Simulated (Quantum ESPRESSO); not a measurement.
**A self-consistent single point of BaTiO3 (P4mm, 5 atoms in the cell) with Quantum ESPRESSO**

Method: PBE, GBRV 1.5 ultrasoft (PBE) pseudopotentials (plane waves; Quantum ESPRESSO 7.5).

Input:

```fortran
&CONTROL
 calculation = 'scf'
 prefix = 'batio3'
 outdir = './work'
 pseudo_dir = './'
 tprnfor = .true.
 tstress = .true.
/
&SYSTEM
 ibrav = 0
 nat = 5
 ntyp = 3
 ecutwfc = 50
 ecutrho = 400
 occupations = 'fixed'
 nbnd = 24
/
&ELECTRONS
 conv_thr = 1e-10
 mixing_beta = 0.7
/
ATOMIC_SPECIES
Ba   137.3270  ba_pbe_v1.uspp.F.UPF
Ti    47.8670  ti_pbe_v1.4.uspp.F.UPF
O     15.9990  o_pbe_v1.2.uspp.F.UPF
CELL_PARAMETERS {angstrom}
   3.9177550000     0.0000000000     0.0000000000
   0.0000000000     3.9177550000     0.0000000000
   0.0000000000     0.0000000000     4.0279920000
ATOMIC_POSITIONS {crystal}
Ba    0.5000000000    0.5000000000    0.5825400000
Ti    0.0000000000    0.0000000000    0.1000400000
O     0.0000000000    0.5000000000    0.0642200000
O     0.5000000000    0.0000000000    0.0642200000
O     0.0000000000    0.0000000000    0.5489700000
K_POINTS {automatic}
7 7 7  0 0 0
```

Output, abridged:

```
     Message from routine setup:
     using ibrav=0 with symmetry is DISCOURAGED, use correct ibrav instead
     G-vector sticks info
     --------------------
     sticks:   dense  smooth     PW     G-vecs:    dense   smooth      PW
     Sum        1749     877    261                56373    19887    3199

     bravais-lattice index     =            0
     lattice parameter (alat)  =       7.4035  a.u.
     unit-cell volume          =     417.2148 (a.u.)^3
     number of atoms/cell      =            5
     number of atomic types    =            3
     number of electrons       =        40.00
     number of Kohn-Sham states=           24
     kinetic-energy cutoff     =      50.0000  Ry
     charge density cutoff     =     400.0000  Ry
     scf convergence threshold =      1.0E-10
     mixing beta               =       0.7000
     number of iterations used =            8  plain     mixing
     Exchange-correlation= SLA  PW   PBE  PBE
                           (   1   4   3   4   0   0   0)

     crystal axes: (cart. coord. in units of alat)
               a(1) = (   1.000000   0.000000   0.000000 )
               a(2) = (   0.000000   1.000000   0.000000 )
               a(3) = (   0.000000   0.000000   1.028138 )

     reciprocal axes: (cart. coord. in units 2 pi/alat)
               b(1) = (  1.000000  0.000000  0.000000 )
               b(2) = (  0.000000  1.000000  0.000000 )
               b(3) = (  0.000000  0.000000  0.972632 )

     ./ba_pbe_v1.uspp.F.UPF
     Pseudo is Ultrasoft + core correction, Zval = 10.0
     Using radial grid of  907 points,  7 beta functions with:
     Q(r) pseudized with  6 coefficients,  rinner =    1.700   1.700   1.700
                                                       1.700   1.700   1.700
                                                       1.700

     ./ti_pbe_v1.4.uspp.F.UPF
     Pseudo is Ultrasoft + core correction, Zval = 12.0
     Using radial grid of  851 points,  6 beta functions with:
     Q(r) pseudized with  6 coefficients,  rinner =    1.000   1.000   1.000
                                                       1.000   1.000

     ./o_pbe_v1.2.uspp.F.UPF
     Pseudo is Ultrasoft + core correction, Zval =  6.0
     Using radial grid of  737 points,  5 beta functions with:
     Q(r) pseudized with  8 coefficients,  rinner =    0.900   0.900   0.900
                                                       0.900   0.900

     atomic species   valence    mass     pseudopotential
     Ba               10.00   137.32700     Ba( 1.00)
     Ti               12.00    47.86700     Ti( 1.00)
     O                 6.00    15.99900     O ( 1.00)

      8 Sym. Ops. (no inversion) found

   Cartesian axes

     site n.     atom                  positions (alat units)
         1        Ba     tau(   1) = (   0.5000000   0.5000000   0.5989314  )
         2        Ti     tau(   2) = (   0.0000000   0.0000000   0.1028549  )
         3        O      tau(   3) = (   0.0000000   0.5000000   0.0660270  )
         4        O      tau(   4) = (   0.5000000   0.0000000   0.0660270  )
         5        O      tau(   5) = (   0.0000000   0.0000000   0.5644168  )

     number of k points=    40
                       cart. coord. in units 2pi/alat
        k(    1) = (   0.0000000   0.0000000   0.0000000), wk =   0.0058309
        k(    2) = (   0.0000000   0.0000000   0.1389475), wk =   0.0116618
        k(    3) = (   0.0000000   0.0000000   0.2778949), wk =   0.0116618
   [... 37 lines left out ...]

     Dense  grid:    56373 G-vectors     FFT dimensions: (  48,  48,  50)

     Smooth grid:    19887 G-vectors     FFT dimensions: (  36,  36,  36)

     Initial potential from superposition of free atoms

     starting charge      38.9850, renormalised to      40.0000

     negative rho (up, down):  9.742E-02 0.000E+00

     Self-consistent Calculation

     iteration #  1     ecut=    50.00 Ry     beta= 0.70
     Davidson diagonalization with overlap
     ethr =  1.00E-02,  avg # of iterations =  2.0

     negative rho (up, down):  9.046E-02 0.000E+00

     total energy              =    -286.68912501 Ry
     estimated scf accuracy    <       0.77647203 Ry

     iteration #  2     ecut=    50.00 Ry     beta= 0.70
     Davidson diagonalization with overlap
     ethr =  1.94E-03,  avg # of iterations =  5.0

     negative rho (up, down):  8.881E-02 0.000E+00

     total energy              =    -285.55621228 Ry
     estimated scf accuracy    <      10.09609749 Ry

     iteration #  3     ecut=    50.00 Ry     beta= 0.70
     Davidson diagonalization with overlap
     ethr =  1.94E-03,  avg # of iterations =  4.3

     negative rho (up, down):  8.771E-02 0.000E+00

     total energy              =    -287.10749351 Ry
     estimated scf accuracy    <       0.23382300 Ry

   [... 7 blocks of this kind left out ...]

     iteration # 11     ecut=    50.00 Ry     beta= 0.70
     Davidson diagonalization with overlap
     ethr =  8.06E-11,  avg # of iterations =  3.0

     negative rho (up, down):  8.661E-02 0.000E+00

     total energy              =    -287.11612460 Ry
     estimated scf accuracy    <          2.8E-09 Ry

     iteration # 12     ecut=    50.00 Ry     beta= 0.70
     Davidson diagonalization with overlap
     ethr =  6.88E-12,  avg # of iterations =  3.3

     negative rho (up, down):  8.661E-02 0.000E+00

     End of self-consistent calculation

          k = 0.0000 0.0000 0.0000 (  2509 PWs)   bands (ev):

   -45.2625 -21.6155 -21.5172 -21.5172 -13.6915  -5.9720  -5.3649  -5.2719
     1.0724   1.1311   1.1311   8.6464   8.7178   8.7178   9.4857   9.4857
     9.7197  10.5074  10.6430  10.6430  12.9970  13.4389  13.4389  15.5062

          k = 0.0000 0.0000 0.1389 (  2513 PWs)   bands (ev):

   -45.2624 -21.6251 -21.5168 -21.5168 -13.6675  -5.9947  -5.3526  -5.2651
     1.1601   1.1601   1.1810   8.2928   8.6400   8.6400   9.3224   9.3224
     9.5524  10.1403  10.5884  10.5884  13.0220  13.7228  13.7228  15.5028

   [... 38 blocks of this kind left out ...]

     highest occupied, lowest unoccupied level (ev):    10.9422   12.9970

!    total energy              =    -287.11612460 Ry
     estimated scf accuracy    <          9.1E-11 Ry

     The total energy is the sum of the following terms:
     one-electron contribution =     -69.61644189 Ry
     hartree contribution      =      59.81660908 Ry
     xc contribution           =     -68.09846151 Ry
     ewald contribution        =    -209.21783027 Ry

     convergence has been achieved in  12 iterations

     negative rho (up, down):  8.661E-02 0.000E+00

     Forces acting on atoms (cartesian axes, Ry/au):

     atom    1 type  1   force =     0.00000000    0.00000000   -0.00109018
     atom    2 type  2   force =     0.00000000    0.00000000   -0.01525395
     atom    3 type  3   force =     0.00000000    0.00000000   -0.00318014
     atom    4 type  3   force =     0.00000000    0.00000000   -0.00318014
     atom    5 type  3   force =     0.00000000    0.00000000    0.02270440

     Total force =     0.027741     Total SCF correction =     0.000013

     negative rho (up, down):  8.661E-02 0.000E+00
          total   stress  (Ry/bohr**3)                   (kbar)     P=      127.76
   0.00087005   0.00000000   0.00000000          127.99        0.00        0.00
   0.00000000   0.00087005   0.00000000            0.00      127.99        0.00
   0.00000000   0.00000000   0.00086533            0.00        0.00      127.29

   JOB DONE.
```

The run converged in 12 iterations.

The starting cell comes from a database of computed structures (which also holds hypothetical and non-ambient phases and stackings), without a prior relaxation at this level. Its lattice was rescaled by a random factor within 2.5 % of one. With a pressure of about 13 GPa the cell is away from its equilibrium volume at this level. Another mesh or the band path of this cell gives a smaller gap, so this value is not converged in the mesh.

Cost on one core of a shared machine: roughly 70 s.
